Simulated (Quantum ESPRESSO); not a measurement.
## Quantum ESPRESSO run on Nb3In (Pm-3n, 8 atoms in the cell): self-consistent single point

Level of theory: PBEsol, PseudoDojo standard norm-conserving (PBESOL) pseudopotentials (plane waves; Quantum ESPRESSO).

Input:

```fortran
&CONTROL
    calculation = 'scf',
    prefix = 'scf',
    outdir = './out',
    pseudo_dir = './',
    verbosity = 'high',
    tprnfor = .true.,
    tstress = .true.,
/
&SYSTEM
    ibrav = 0,
    nat = 8,
    ntyp = 2,
    ecutwfc = 85,
    occupations = 'smearing',
    smearing = 'fd',
    degauss = 0.0036749,
/
&ELECTRONS
    conv_thr = 1.0d-9,
/
ATOMIC_SPECIES
Nb    92.9064  Nb.upf
In   114.8180  In.upf
CELL_PARAMETERS {angstrom}
   5.3280500000     0.0000000000     0.0000000000
   0.0000000000     5.3280500000     0.0000000000
   0.0000000000     0.0000000000     5.3280500000
ATOMIC_POSITIONS {alat}
Nb    0.0000000000    0.7500000000    0.5000000000
Nb    0.0000000000    0.2500000000    0.5000000000
Nb    0.7500000000    0.5000000000    0.0000000000
Nb    0.2500000000    0.5000000000    0.0000000000
Nb    0.5000000000    0.0000000000    0.7500000000
Nb    0.5000000000    0.0000000000    0.2500000000
In    0.0000000000    0.0000000000    0.0000000000
In    0.5000000000    0.5000000000    0.5000000000
K_POINTS {automatic}
4 4 4  0 0 0
```

Log, with long lists cut:

```
     Message from routine setup:
     using ibrav=0 with symmetry is DISCOURAGED, use correct ibrav instead
     G-vector sticks info
     --------------------
     sticks:   dense  smooth     PW     G-vecs:    dense   smooth      PW
     Sum        2749    2749    769               108143   108143   15967

     bravais-lattice index     =            0
     lattice parameter (alat)  =      10.0686  a.u.
     unit-cell volume          =    1020.7079 (a.u.)^3
     number of atoms/cell      =            8
     number of atomic types    =            2
     number of electrons       =       104.00
     number of Kohn-Sham states=           62
     kinetic-energy cutoff     =      85.0000  Ry
     charge density cutoff     =     340.0000  Ry
     scf convergence threshold =      1.0E-09
     mixing beta               =       0.7000
     number of iterations used =            8  plain     mixing
     Exchange-correlation= PBESOL
                           (   1   4  10   8   0   0   0)

     crystal axes: (cart. coord. in units of alat)
               a(1) = (   1.000000   0.000000   0.000000 )
               a(2) = (   0.000000   1.000000   0.000000 )
               a(3) = (   0.000000   0.000000   1.000000 )

     reciprocal axes: (cart. coord. in units 2 pi/alat)
               b(1) = (  1.000000  0.000000  0.000000 )
               b(2) = (  0.000000  1.000000  0.000000 )
               b(3) = (  0.000000  0.000000  1.000000 )

     ./Nb.upf
     Pseudo is Norm-conserving + core correction, Zval = 13.0
     Using radial grid of 1660 points,  6 beta functions with:

     ./In.upf
     Pseudo is Norm-conserving + core correction, Zval = 13.0
     Using radial grid of 1940 points,  6 beta functions with:

     atomic species   valence    mass     pseudopotential
     Nb               13.00    92.90640     Nb( 1.00)
     In               13.00   114.81800     In( 1.00)

   [... lines left out ...]

   Crystallographic axes

     site n.     atom                  positions (cryst. coord.)
         1        Nb     tau(   1) = (  0.0000000  0.7500000  0.5000000  )
         2        Nb     tau(   2) = (  0.0000000  0.2500000  0.5000000  )
         3        Nb     tau(   3) = (  0.7500000  0.5000000  0.0000000  )
         4        Nb     tau(   4) = (  0.2500000  0.5000000  0.0000000  )
         5        Nb     tau(   5) = (  0.5000000  0.0000000  0.7500000  )
         6        Nb     tau(   6) = (  0.5000000  0.0000000  0.2500000  )
         7        In     tau(   7) = (  0.0000000  0.0000000  0.0000000  )
         8        In     tau(   8) = (  0.5000000  0.5000000  0.5000000  )

     number of k points=    10  Fermi-Dirac smearing, width (Ry)=  0.0037
                       cart. coord. in units 2pi/alat
        k(    1) = (   0.0000000   0.0000000   0.0000000), wk =   0.0312500
        k(    2) = (   0.0000000   0.0000000   0.2500000), wk =   0.1875000
        k(    3) = (   0.0000000   0.0000000  -0.5000000), wk =   0.0937500
   [... 7 lines left out ...]

     Dense  grid:   108143 G-vectors     FFT dimensions: (  60,  60,  60)

     Initial potential from superposition of free atoms

     starting charge     103.9803, renormalised to     104.0000
     Self-consistent Calculation

     iteration #  1     ecut=    85.00 Ry     beta= 0.70
     Davidson diagonalization with overlap

---- Real-time Memory Report at c_bands before calling an iterative solver
           263 MiB given to the printing process from OS
           221 MiB allocation reported by mallinfo(arena+hblkhd)
------------------
     ethr =  1.00E-02,  avg # of iterations =  2.0

     Threshold (ethr) on eigenvalues was too large:
     Diagonalizing with lowered threshold

     Davidson diagonalization with overlap

---- Real-time Memory Report at c_bands before calling an iterative solver
           302 MiB given to the printing process from OS
           231 MiB allocation reported by mallinfo(arena+hblkhd)
------------------
     ethr =  5.38E-04,  avg # of iterations =  4.1

     total energy              =   -1012.04405300 Ry
     estimated scf accuracy    <       0.66193784 Ry

     iteration #  2     ecut=    85.00 Ry     beta= 0.70
     Davidson diagonalization with overlap

   [... lines left out ...]

     total energy              =   -1012.21344990 Ry
     estimated scf accuracy    <       0.00483252 Ry

   [... 4 blocks of this kind left out ...]

     iteration #  8     ecut=    85.00 Ry     beta= 0.70
     Davidson diagonalization with overlap

---- Real-time Memory Report at c_bands before calling an iterative solver
           321 MiB given to the printing process from OS
           296 MiB allocation reported by mallinfo(arena+hblkhd)
------------------
     ethr =  1.60E-11,  avg # of iterations =  4.3

     total energy              =   -1012.21504295 Ry
     estimated scf accuracy    <          1.5E-09 Ry

     iteration #  9     ecut=    85.00 Ry     beta= 0.70
     Davidson diagonalization with overlap

---- Real-time Memory Report at c_bands before calling an iterative solver
           325 MiB given to the printing process from OS
           299 MiB allocation reported by mallinfo(arena+hblkhd)
------------------
     c_bands:  1 eigenvalues not converged
     ethr =  1.44E-12,  avg # of iterations =  5.6
     End of self-consistent calculation

          k = 0.0000 0.0000 0.0000 ( 13517 PWs)   bands (ev):

   -38.1138 -38.0488 -38.0488 -37.8433 -37.8433 -37.8433 -15.0283 -15.0283
   -14.8905 -14.3085 -14.3085 -14.3085 -13.9778 -13.9778 -13.9778 -13.9625
   -13.9625 -13.9625 -13.8748 -13.8748 -13.8748 -13.3504 -13.3504 -13.3504
     2.5750   2.5750   2.6054   2.6054   2.6378   2.6378   2.6378   2.6617
     2.6617   2.6617   8.5207  10.5333  13.3447  13.3447  13.3447  13.7470
    13.7470  13.8898  13.8898  13.8898  14.1991  14.9669  14.9669  14.9669
    15.2233  16.1327  16.1327  16.1327  16.4426  16.4426  18.8212  18.8212
    18.8212  19.8371  19.8372  20.1848  20.1850  20.1874

     occupation numbers
     1.0000   1.0000   1.0000   1.0000   1.0000   1.0000   1.0000   1.0000
     1.0000   1.0000   1.0000   1.0000   1.0000   1.0000   1.0000   1.0000
     1.0000   1.0000   1.0000   1.0000   1.0000   1.0000   1.0000   1.0000
     1.0000   1.0000   1.0000   1.0000   1.0000   1.0000   1.0000   1.0000
     1.0000   1.0000   1.0000   1.0000   1.0000   1.0000   1.0000   1.0000
     1.0000   1.0000   1.0000   1.0000   1.0000   1.0000   1.0000   1.0000
     1.0000   0.9991   0.9991   0.9991   0.6855   0.6855   0.0000   0.0000
     0.0000   0.0000   0.0000   0.0000   0.0000   0.0000

          k = 0.0000 0.0000 0.2500 ( 13510 PWs)   bands (ev):

   -38.0990 -38.0560 -38.0247 -37.8765 -37.8433 -37.8433 -15.0195 -14.9739
   -14.7429 -14.3027 -14.3027 -14.2527 -14.0222 -14.0222 -14.0111 -13.9628
   -13.9091 -13.9091 -13.8900 -13.8889 -13.8889 -13.6076 -13.3510 -13.3510
     2.5751   2.5855   2.5979   2.6055   2.6311   2.6311   2.6405   2.6551
     2.6551   2.6574   8.9048  10.3574  12.9997  13.1897  13.5077  13.5077
    14.0236  14.0236  14.1177  14.4784  14.6376  14.6878  14.9193  14.9193
    15.4068  16.0770  16.2450  16.2450  16.5531  16.5632  18.3736  18.6965
    18.6965  19.3286  19.4414  19.7678  19.7678  19.8071

     occupation numbers
     1.0000   1.0000   1.0000   1.0000   1.0000   1.0000   1.0000   1.0000
     1.0000   1.0000   1.0000   1.0000   1.0000   1.0000   1.0000   1.0000
   [... lines left out ...]
     1.0000   1.0000   1.0000   1.0000   1.0000   1.0000   1.0000   1.0000
     1.0000   0.9997   0.9913   0.9913   0.1927   0.1633   0.0000   0.0000
     0.0000   0.0000   0.0000   0.0000   0.0000   0.0000

   [... 8 blocks of this kind left out ...]

     the Fermi energy is    16.4815 ev

!    total energy              =   -1012.21504295 Ry
     estimated scf accuracy    <          1.1E-10 Ry
     smearing contrib. (-TS)   =      -0.00704435 Ry
     internal energy E=F+TS    =   -1012.20799861 Ry

     The total energy is F=E-TS. E is the sum of the following terms:
     one-electron contribution =    -141.51314795 Ry
     hartree contribution      =     138.37343617 Ry
     xc contribution           =    -235.15513327 Ry
     ewald contribution        =    -773.91315356 Ry

     convergence has been achieved in   9 iterations

     Forces acting on atoms (cartesian axes, Ry/au):

     atom    1 type  1   force =     0.00000000    0.00000000    0.00000000
   [... zero for the other atoms too ...]

     Total force =     0.000000     Total SCF correction =     0.000000

          total   stress  (Ry/bohr**3)                   (kbar)     P=      -57.76
  -0.00039264   0.00000000   0.00000000          -57.76        0.00        0.00
   0.00000000  -0.00039264   0.00000000            0.00      -57.76        0.00
   0.00000000   0.00000000  -0.00039264            0.00        0.00      -57.76

   JOB DONE.
```

The run converged in 9 iterations.

The starting cell comes from a database of computed structures (which also holds hypothetical and non-ambient phases and stackings), without a prior relaxation at this level. Spin polarisation is off. With a pressure of about -6 GPa the cell is away from its equilibrium volume at this level.

Cost on one core of a shared machine: roughly 2 min.
